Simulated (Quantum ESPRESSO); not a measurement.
Convergence series on a (111) slab of Mg (cut from a parent of space group no. 194 with a four-layer stacking, not the ordinary hcp phase; 16 atoms in the cell)

```
Mg
1.0
    5.62568     0.00000     0.00000
   -2.81284    10.67426     0.00000
    0.00000     0.00000    17.88720
Mg
16
Direct
  0.36951   0.86401   0.40126
  0.12529   0.37559   0.35737
  0.66985   0.13137   0.33543
  0.58073   0.61980   0.37932
  0.85793   0.84086   0.48903
  0.61372   0.35244   0.44515
  0.15828   0.10823   0.42320
  0.06916   0.59665   0.46708
  0.34636   0.81772   0.57679
  0.10215   0.32929   0.53291
  0.64671   0.08508   0.51097
  0.55759   0.57351   0.55485
  0.83478   0.79457   0.66456
  0.59057   0.30614   0.62068
  0.13513   0.06193   0.59874
  0.04601   0.55036   0.64262
```

Method: PBE, SSSP 1.1.2 efficiency (PBE) pseudopotentials (plane waves; Quantum ESPRESSO).

The starting cell comes from a database of computed structures (which also holds hypothetical and non-ambient phases and stackings), without a prior relaxation at this level. The slab is cut from that crystal, and its faces are unrelaxed. Its lattice was rescaled in the plane by a random factor within 2.5 % of one. The two faces of this cut differ, and no dipole correction was used.

Held fixed: ecutwfc = 35 Ry; ecutrho = 280 Ry; occupations = smearing; smearing = fermi-dirac; degauss = 0.0036749 Ry; potentials = {Mg: Mg.pbe-n-kjpaw_psl.0.3.0.UPF}; conv_thr = 1e-09 Ry; mixing_beta = 0.5.

ΔF is the free energy per atom less that of the last row (automatic 12 6 1 0 0 0).

The series runs over K_POINTS = automatic 1 1 1 0 0 0; automatic 2 1 1 0 0 0; automatic 3 2 1 0 0 0; automatic 4 2 1 0 0 0; automatic 6 3 1 0 0 0; automatic 7 4 1 0 0 0; automatic 8 4 1 0 0 0; automatic 10 5 1 0 0 0; automatic 12 6 1 0 0 0.

Problem. From which setting on does the energy stay within 1 meV/atom of the last one?

Solution. From K_POINTS = automatic 10 5 1 0 0 0 on; the one before it is off by 2.1 meV/atom. Only the last setting checks this, so the series should go further.

Problem. From which setting on does the largest force stay within 0.02 eV/Å of the last one?

Solution. From K_POINTS = automatic 7 4 1 0 0 0 on; the one before it is off by 0.036 eV/Å. The last mesh gives 0.286 eV/Å and the one before it 0.301 eV/Å, so the force has not settled more closely than that, and a denser mesh should check it.

```
K_POINTS                ΔF (meV/atom)  largest force (eV/Å)  k-points  plane waves
----------------------  -------------  --------------------  --------  -----------
automatic 1 1 1 0 0 0           322.7                 0.562         1        25277
automatic 2 1 1 0 0 0            -6.9                 0.264         3        25366
automatic 3 2 1 0 0 0            -2.8                 0.272         6        25382
automatic 4 2 1 0 0 0           -17.2                 0.281         8        25366
automatic 6 3 1 0 0 0            -2.2                 0.251        15        25382
automatic 7 4 1 0 0 0            0.55                 0.302        27        25386
automatic 8 4 1 0 0 0             2.1                 0.299        26        25409
automatic 10 5 1 0 0 0           0.08                 0.301        39        25394
automatic 12 6 1 0 0 0           0.00                 0.286        56        25387
```

Left out of this page: 1 run of the series stopped by limits of time or memory.
